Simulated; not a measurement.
**Point defect Si_Zn+V_O in wurtzite ZnO**

Method: PBE, PAW (plane waves to 420 eV). Cell: 96 sites, 3×2×2 repeats of a cell of 8 atoms; final energies on a 2×2×2 shifted mesh. Sites at the start: the Zn site; O 2.01 Å away, along c. Energies of charged states are corrected for periodic images (point charge plus alignment at distant sites). Dielectric constants: PBE linear response of the host. Host gap at this level: 0.74 eV. These values are not converged in cell size to better than tenths of an eV. Levels are measured in PBE's own, too narrow, gap. Spin–orbit coupling is left out. Each state is the lowest found from its start.

Formation energies E_f are given with the Fermi level at the valence-band maximum. Chemical conditions: O-rich (Δμ(O) = 0.00 eV, Δμ(Zn) = -2.85 eV, Δμ(Si) = -8.35 eV, bounded by alpha cristobalite; only phases computed here count, gases as isolated molecules at 0 K); Zn-rich (Δμ(O) = -2.85 eV, Δμ(Zn) = 0.00 eV, Δμ(Si) = -2.66 eV, bounded by alpha cristobalite; only phases computed here count, gases as isolated molecules at 0 K). Reference phases: O: O2 molecule in a box, Si: silicon, Zn: hcp Zn.

The name describes the start; the neighbours show where the atoms ended.

Charges with a result: +2, +1, 0, −1. Others weren't obtained, and one of them could lie lower, also by skipping a charge.

| charge | moment (μB) | largest move off a lattice site (Å) | neighbours of the last Si atom of the defect at the end (Å) | image correction with alignment (eV) | E_f, O-rich (eV) | E_f, Zn-rich (eV) |
|---|---|---|---|---|---|---|
| +2 | not spin-polarised | 0.34 | O 1.69, O 1.69, O 1.69 | 0.50 | 5.93 | 0.24 |
| +1† | quenched | 0.35 | O 1.69, O 1.69, O 1.69 | 0.13 | – | – |
| 0† | not spin-polarised | 0.35 | O 1.69, O 1.69, O 1.69, Zn 3.04, Zn 3.10, Zn 3.13 | 0.01 | – | – |
| −1† | 1.0 | 0.30 | O 1.70, O 1.71, O 1.71, Zn 3.11, Zn 3.14, Zn 3.14 | 0.13 | – | – |

† Not settled in this cell, so no level or formation energy is given: charge +1: a level filled in part, carriers not clearly localised, level within 0.1 eV of a band edge or past it; charge 0: carriers not clearly localised, level within 0.1 eV of a band edge or past it; charge −1: level within 0.1 eV of a band edge or past it.

Starting moments that weren't kept: charge +1 began with 1 μB and ended with 0.0.

Flagged in the runs: a doubtful potential alignment, a host whose relaxation on this sampling wasn't shown to rest, a strain field that reaches the edge of the cell.

All states together cost very roughly 8 core-hours.
